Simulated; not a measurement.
## SiOs (Pm-3m, No. 221, 2 atoms in the cell; start mp-10015; a measured phase of this formula has another space group): bulk modulus B0 by level of theory

No measured value is used here.

```json
[
 {"level (code)": "LDA", "value (GPa)": "323", "cell (Å³/atom)": "12.44"},
 {"level (code)": "PBEsol", "value (GPa)": "313", "cell (Å³/atom)": "12.63"},
 {"level (code)": "r²SCAN", "value (GPa)": "319", "cell (Å³/atom)": "12.65"}
]
```

Density-functional levels without +SOC have no spin–orbit coupling. LDA, PBEsol, r²SCAN: the run has no spin polarisation, so it can have missed a magnetic state. LDA, PBEsol, r²SCAN: the bulk modulus is −V dP/dV from two relaxed cells at ±2 % in volume. LDA, PBEsol, r²SCAN: the relaxation could not lower the start's symmetry, so the cell can be a saddle point above a distorted one. Each level is taken at its own relaxed cell. Cutoffs differ between the levels. The program's density-functional and Hartree–Fock values are scalar-relativistic unless marked +SOC, with PAW data made under PBE.

A start named mp-… is a Materials Project structure, which need not be a measured phase.

The program is a code for electronic structure.
